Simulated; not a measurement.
BaS, response to strain

Start from BaS in the rock salt structure (space group Fm-3m, No. 225; a = 6.331 Å). Axes: x, y, z lie along the cube axes.

Strains are applied to the cell and any free atomic positions relax.

The values are results of PBEsol (PAW, without spin-orbit coupling), not measurements.

| uniaxial strain ε_zz (%) | band gap (eV) |
|---|---|
| -3 | 1.88 |
| -2.5 | ? |
| -2 | 1.94 |
| -1.5 | 1.97 |
| -1 | 1.99 |
| -0.5 | 2.01 |
| 0 | 2.04 |

### Question
Fit E_g = E₀ + Dε (ε in %) to the rows shown and predict the withheld row.

### Answer
Least squares on the printed values gives E₀ = 2.04 eV, D = 52.0 meV per % of strain (largest residual 0.01 eV); this predicts 1.91 eV, and the run gives 1.91 eV, in agreement.

Stability against distortions was not tested.
